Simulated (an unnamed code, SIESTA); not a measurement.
A SIESTA input for a self-consistent single point of Hf2HC (R-3m, 4 atoms in the cell) (DFT, GGA PBEsol, numerical atomic orbitals DZP, PseudoDojo PBEsol standard norm-conserving potentials (rewritten from UPF to PSML)):

```
# files in the folder: Hf.psml H.psml C.psml (PseudoDojo PBEsol standard)
SystemName  Hf2HC
SystemLabel Hf2HC

NumberOfAtoms                4
NumberOfSpecies              3
%block ChemicalSpeciesLabel
  1 72 Hf
  2 1 H
  3 6 C
%endblock ChemicalSpeciesLabel
LatticeConstant              1.0 Ang
%block LatticeVectors
     1.612732000    0.931112000    5.074845000
    -1.612732000    0.931112000    5.074845000
     0.000000000   -1.862222000    5.074845000
%endblock LatticeVectors
AtomicCoordinatesFormat      ScaledCartesian
%block AtomicCoordinatesAndAtomicSpecies
     0.000000000    0.000001511   11.501329292  1
    -0.000000000    0.000000489    3.723205708  1
     0.000000000    0.000000000    0.000000000  2
     0.000000000    0.000001000    7.612267500  3
%endblock AtomicCoordinatesAndAtomicSpecies

XC.functional                GGA
XC.authors                   PBEsol
PAO.BasisSize                DZP
PAO.EnergyShift              0.01 Ry
MeshCutoff                   300 Ry
%block kgrid.MonkhorstPack
   11   0   0  0.0
    0  11   0  0.0
    0   0  11  0.0
%endblock kgrid.MonkhorstPack
OccupationFunction           MP
OccupationMPOrder            0
ElectronicTemperature        100.0 meV

MaxSCFIterations             150
SCF.Mixer.Method             Broyden
SCF.Mixer.Weight             0.25
SCF.Mixer.History            8
SCF.DM.Tolerance             1.0E-05
Diag.ParallelOverK           true
WriteForces                  true
```

Question: Write the same calculation as an input for the unnamed code.

Answer: This is the input that was run; spellings and numerical settings could be chosen otherwise.

Unnamed-code input:
```yaml
crystal:
  lattice:
    - [1.61273200, 0.93111200, 5.07484500]
    - [-1.61273200, 0.93111200, 5.07484500]
    - [0.00000000, -1.86222200, 5.07484500]
  atoms:
    - { symbol: Hf, position: [0.75544700, 0.75544700, 0.75544700] }
    - { symbol: Hf, position: [0.24455300, 0.24455300, 0.24455300] }
    - { symbol: H, position: [0.00000000, 0.00000000, 0.00000000] }
    - { symbol: C, position: [0.50000000, 0.50000000, 0.50000000] }
basis:
  ecutwfc: 420.0 eV
kpoints:
  mp_grid: { grid: [11, 11, 11] }
hamiltonian:
  xc: pbesol
  pseudopotentials: { paw: { folder: ./paw }, kind: paw }
scf:
  occupations: { method: gaussian, width: 0.1 eV }
output:
  forces: true
  eigenvalues: true
  stress: true
```

Basis settings and potentials, where a program has them, do not carry over. This input uses DFT, PBEsol, plane waves, PAW files made with PBE.

The starting cell comes from a database of computed structures (which also holds hypothetical and non-ambient phases and stackings), without a prior relaxation at this level. For this run, on top of that: lattice scaled by 0.98.
